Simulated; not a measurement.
The reference is TiS$_{2}$ in the CdI2 type structure (space group P-3m1, No. 164; a = 3.297 Å, c = 5.337 Å; layered, stacked along the Cartesian z axis; relaxed with 0.1 eV smearing). Axes: x lies along a and z along c of the hexagonal cell.

Computed with plane-wave PAW DFT at the PBEsol-D3(BJ) level (unnamed code 420 eV), no SOC.

Perturbation: uniaxial strain ε_zz = +1.07 %, all other strain components held at zero; the atoms relax in the strained cell.

What does the calculation give for the largest internal atomic displacement after the change?

The largest internal atomic displacement comes out as 0.012 Å.

What does the calculation give for the stress after the change?

The stress (xx, yy, zz, yz, xz, xy; compression positive) amounts to (-0.2, -0.2, -0.9, 0.0, 0.0, 0.0) GPa.

Whether these cells are dynamically stable was not tested. The final runs are not spin-polarised.
